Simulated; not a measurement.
The reference is LaOF (space group R-3m, No. 166; a = 4.013 Å, c = 20.068 Å (hexagonal axes)). Axes: x lies along a and z along c of the hexagonal cell.

Modification: the symmetric strain tensor [-0.0024 0.0012 0.0002; 0.0012 0.0104 0.0038; 0.0002 0.0038 -0.0039], atoms relaxed at fixed cell.

Levels (PAW): PBEsol (420 eV, scalar-relativistic without spin-orbit coupling); r2SCAN (500 eV, spin-orbit coupling left out); HSE06 (420 eV, no spin-orbit coupling).

At the geometry relaxed with PBEsol, these levels gave the following band gaps, in shuffled order: (a) 4.26 eV, (b) 4.76 eV, (c) 5.89 eV.

Problem. Match each gap to its level.

Solution. (a) PBEsol; (b) r2SCAN; (c) HSE06.

Single points use the geometry relaxed with PBEsol. HSE06 gaps are upper bounds (no full band path). Whether these cells are dynamically stable was not tested.
